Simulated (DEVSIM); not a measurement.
System: TiN/SiO2/n-Si capacitor, at 300 K.

```tsv
layer (left to right)	material	thickness (nm)	Nd (cm⁻³)
1	SiO2	1.00	-
2	Si	12000	2.4e15
```

Metal gate on the left, work function 4.7 eV. Fixed charge at the semiconductor interface -6.2e10 cm⁻² (in units of +e); interface traps 1.4e11 cm⁻² eV⁻¹, uniform in energy, neutral level at 0.5 of the gap above the valence band.

This is a model device: material constants are rounded textbook-type values typed into the input, and sizes, dopings and lifetimes were drawn at random. Values at 300 K.

```
parameter      SiO2       Si
-------------  ----  -------
gap (eV)          9    1.124
affinity (eV)   0.9     4.05
permittivity    3.9     11.7
Nc (cm⁻³)         -  2.86e19
Nv (cm⁻³)         -   3.1e19
```

DEVSIM, 1D Poisson equation in equilibrium, Boltzmann statistics, complete ionisation; no quantum confinement or tunnelling. Metal contacts follow the ideal Schottky-Mott rule: no Fermi-level pinning, no interface dipoles.

Problem. Tabulate band edges, carrier densities and field at 0.0 V on the gate.

Solution. Energies count from the Fermi level of the right contact; mesh points crowd at the junctions.

| x (μm) | Ec (eV) | Ev (eV) | n (cm⁻³) | p (cm⁻³) | field (V/cm) |
|---|---|---|---|---|---|
| 0.000 | 3.800 | -5.200 | < 1e2 | < 1e2 | -27000 |
| 0.0005922 | 3.798 | -5.202 | < 1e2 | < 1e2 | -27000 |
| 0.001414 | 0.647 | -0.477 | 3.9e8 | 3.0e11 | -17000 |
| 0.003390 | 0.643 | -0.481 | 4.5e8 | 2.6e11 | -17000 |
| 0.009994 | 0.632 | -0.492 | 6.8e8 | 1.7e11 | -16000 |
| 0.02275 | 0.612 | -0.512 | 1.5e9 | 7.7e10 | -16000 |
| 0.05151 | 0.567 | -0.557 | 8.4e9 | 1.4e10 | -15000 |
| 0.1476 | 0.441 | -0.683 | 1.1e12 | 1.1e8 | -11000 |
| 0.3332 | 0.294 | -0.830 | 3.3e14 | 360000 | -4700 |
| 0.7517 | 0.243 | -0.881 | 2.4e15 | 49000 | -58 |
| 1.639 | 0.243 | -0.881 | 2.4e15 | 48000 | ≈ 0 |
| 4.850 | 0.243 | -0.881 | 2.4e15 | 48000 | ≈ 0 |
| 8.513 | 0.243 | -0.881 | 2.4e15 | 48000 | ≈ 0 |
| 10.46 | 0.243 | -0.881 | 2.4e15 | 48000 | ≈ 0 |
| 11.48 | 0.243 | -0.881 | 2.4e15 | 48000 | ≈ 0 |
| 11.76 | 0.243 | -0.881 | 2.4e15 | 48000 | ≈ 0 |
| 11.90 | 0.243 | -0.881 | 2.4e15 | 48000 | ≈ 0 |
| 11.96 | 0.243 | -0.881 | 2.4e15 | 48000 | ≈ 0 |
| 11.99 | 0.243 | -0.881 | 2.4e15 | 48000 | ≈ 0 |
| 11.99 | 0.243 | -0.881 | 2.4e15 | 48000 | ≈ 0 |
| 12.00 | 0.243 | -0.881 | 2.4e15 | 48000 | ≈ 0 |
| 12.00 | 0.243 | -0.881 | 2.4e15 | 48000 | ≈ 0 |
